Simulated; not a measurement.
Data:

End structure of the (11-22) surface of MgB2 in its 1x1 cell (cut with top plane 2 B + Mg, bottom plane 2 B + Mg), outermost plane spacing 1.16 Å in the ideal cut:

```yaml
crystal:
  lattice:
    - [4.67561, 0.00000, 0.00000]
    - [0.00000, 5.32849, 0.00000]
    - [0.00000, 0.00000, 26.50000]
  atoms:
    - { symbol: B, position: [0.73184, 0.64530, 0.30992] }
    - { symbol: B, position: [0.73184, 0.35470, 0.30992] }
    - { symbol: Mg, position: [0.21607, 0.50000, 0.30286] }
    - { symbol: B, position: [0.93714, 0.16223, 0.34546] }
    - { symbol: B, position: [0.93714, 0.83777, 0.34546] }
    - { symbol: Mg, position: [0.44105, 0.00000, 0.34325] }
    - { symbol: B, position: [0.15359, 0.66533, 0.39004] }
    - { symbol: B, position: [0.15359, 0.33467, 0.39004] }
    - { symbol: Mg, position: [0.64994, 0.50000, 0.39373] }
    - { symbol: B, position: [0.36710, 0.16684, 0.43352] }
    - { symbol: B, position: [0.36710, 0.83316, 0.43352] }
    - { symbol: Mg, position: [0.86737, 0.00000, 0.43444] }
    - { symbol: B, position: [0.58232, 0.66879, 0.47837] }
    - { symbol: B, position: [0.58232, 0.33121, 0.47837] }
    - { symbol: Mg, position: [0.08338, 0.50000, 0.47839] }
    - { symbol: B, position: [0.79876, 0.16879, 0.52163] }
    - { symbol: B, position: [0.79876, 0.83121, 0.52163] }
    - { symbol: Mg, position: [0.29770, 0.00000, 0.52161] }
    - { symbol: B, position: [0.01397, 0.66684, 0.56648] }
    - { symbol: B, position: [0.01397, 0.33316, 0.56648] }
    - { symbol: Mg, position: [0.51371, 0.50000, 0.56556] }
    - { symbol: B, position: [0.22749, 0.16533, 0.60996] }
    - { symbol: B, position: [0.22749, 0.83467, 0.60996] }
    - { symbol: Mg, position: [0.73114, 0.00000, 0.60627] }
    - { symbol: B, position: [0.44394, 0.66224, 0.65454] }
    - { symbol: B, position: [0.44394, 0.33776, 0.65454] }
    - { symbol: Mg, position: [0.94003, 0.50000, 0.65675] }
    - { symbol: B, position: [0.64924, 0.14530, 0.69008] }
    - { symbol: B, position: [0.64924, 0.85470, 0.69008] }
    - { symbol: Mg, position: [0.16501, 0.00000, 0.69714] }
```

Set-up: 30 atoms, B20Mg10, 10.4 Å thick at the start (thin: gaps and levels are the slab's own); mesh 8x7x1; 0.1 eV smearing; dipole correction on; all atoms relaxed; symmetry of the start imposed; no spin, no spin-orbit, no U.

Problem. Predict the work function of the top face from PBE.

Solution. 4.03 eV

Problem. Predict the surface energy (mean of both faces) from PBE.

Solution. 1.87 J/m²
